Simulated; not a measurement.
System: Be vacancy in Be2C (Fm-3m) (charge state -2). The step: one Be atom jumps into the vacancy from a nearby Be site; the atom moves 1.83 Å along (0.00, 0.00, -0.42) of the unit cell; the moving atom starts with neighbours 4 Be at 2.16, Be at 2.33; 2 C at 1.82, 2 C at 1.98 Å and ends with 4 Be at 2.16, Be at 2.33; 2 C at 1.82, 2 C at 1.98 Å. DFT values are from the program (plane-wave PAW, 420 eV unless said) in a cell of 96 host sites, spin-restricted, static, with no finite-size correction. The charge state is imposed; whether it is stable for some Fermi level was not computed. Forms of the defect that were not tried may lie lower. For the PBE band: the saddle point's order was not checked, and it lies on a symmetry element of the cell, where a band can be held.

```json
[
 {"Level": "CHGNet universal potential (has no charge state), its own band", "Forward barrier (eV)": "0.22", "Cost of the band or of the saddle's single point": "-"},
 {"Level": "PBE, a 2×2×2 k-point mesh shifted by half a step, band relaxed", "Forward barrier (eV)": "0.65", "Cost of the band or of the saddle's single point": "very roughly 10 core-minutes"},
 {"Level": "r2SCAN at 500 eV, a 2×2×2 k-point mesh shifted by half a step, same geometries", "Forward barrier (eV)": "___", "Cost of the band or of the saddle's single point": "very roughly 60 core-seconds"}
]
```

Question: What belongs in the gaps?

Answer: 
- r2SCAN at 500 eV, a 2×2×2 k-point mesh shifted by half a step, same geometries, Forward barrier (eV): 0.67

The program is a quantum-chemistry and plane-wave code.
